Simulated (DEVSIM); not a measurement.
Device: Pd/Ta2O5/p-Si capacitor, at 300 K.

Layer 1 from the left is Ta2O5, thickness (nm) 6.50. Layer 2 from the left is Si, thickness (nm) 8800, Na (cm⁻³) 4.3e15.

Metal gate on the left, work function 5.2 eV. Fixed charge at the semiconductor interface -5.5e11 cm⁻² (in units of +e); interface traps 1.7e10 cm⁻² eV⁻¹, uniform in energy, neutral level at 0.7 of the gap above the valence band.

This is a model device: material constants are rounded textbook-type values typed into the input, and sizes, dopings and lifetimes were drawn at random. Values at 300 K.

Ta2O5: gap (eV) 4.4, affinity (eV) 3.3, permittivity 24. Si: gap (eV) 1.124, affinity (eV) 4.05, permittivity 11.7, Nc (cm⁻³) 2.86e19, Nv (cm⁻³) 3.1e19.

Model (solved in DEVSIM): 1D Poisson equation in equilibrium, Boltzmann statistics, complete ionisation; no quantum confinement or tunnelling. Metal contacts follow the ideal Schottky-Mott rule: no Fermi-level pinning, no interface dipoles.

### Question
What does the simulation give for the minimum of the low-frequency capacitance, the threshold voltage (band bending 2φF), the flat-band voltage?

### Answer
minimum of the low-frequency capacitance 0.0297 μF/cm²; threshold voltage (band bending 2φF) 0.96 V; flat-band voltage 0.28 V.
